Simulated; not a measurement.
```
CELL_PARAMETERS angstrom
     -5.94520     5.94392     5.95068
      5.94294    -5.94443     5.94893
      5.94838     5.94760    -5.95119
ATOMIC_POSITIONS crystal
  In 0.99495 0.24998 0.75476
  In 0.99559 0.49577 0.49114
  Al 0.99563 0.74658 0.24162
  In 0.25484 0.99957 0.75440
  Al 0.99639 0.00012 0.00322
  In 0.24987 0.24975 0.49113
  Al 0.24616 0.49583 0.24953
  Al 0.50748 0.75327 0.75320
  In 0.25006 0.75445 0.00458
  In 0.49987 0.99964 0.49935
  Al 0.50127 0.25017 0.25096
  Al 0.74890 0.50414 0.75425
  In 0.50873 0.50428 0.00460
  In 0.74510 0.74522 0.49924
  Al 0.75126 0.00114 0.24256
  Al 0.75403 0.25114 0.00431
  As 0.25434 0.50282 0.01509
  As 0.26211 0.74368 0.74885
  As 0.23505 0.98614 0.48510
  As 0.51775 0.25303 0.01615
  As 0.24877 0.24701 0.23183
  As 0.50890 0.51062 0.74870
  As 0.48463 0.73618 0.49878
  As 0.75181 0.00318 0.99845
  As 0.51541 0.01338 0.25122
  As 0.74454 0.26342 0.76465
  As 0.73804 0.48638 0.50218
  As 0.98751 0.75262 0.99859
  As 0.76513 0.76676 0.25434
  As 0.99860 0.99671 0.76362
  As 0.98825 0.23678 0.48873
  As 0.99905 0.50020 0.23487
```

The mixing enthalpy is taken against the end members in the zinc blende type, relaxed in the same cell and mesh.

Computed with PBE (plane waves to 420 eV, PAW). Scalar-relativistic, without spin–orbit coupling; PBE gaps are too small against experiment. Its k-point mesh 3×3×3, Fermi–Dirac width 0.01 eV.

Question: Give the composition and order of this alloy cell, and its volume, bond lengths, mixing enthalpy and gap.

Answer: A 32-atom cell of (Al,In)As started in the zinc blende structure, site fractions Al 0.500, In 0.500, short-range order -0.08 in the first shell of the mixed sites (0 is random, a negative value favours unlike neighbours), space group P1 at the end.
The volume per atom is 26.29 Å³ and the As–In bonds is 2.657 Å on average, from 2.634 to 2.678 (32). The Al–As bonds is 2.500 Å on average, from 2.465 to 2.540 (32) and the mixing enthalpy per site of the mixed sublattice is 26 meV. The departure of the mean lattice parameter from Vegard's line is -0.2 %. The PBE gap over the mesh and listed points off it is 0.51 eV.
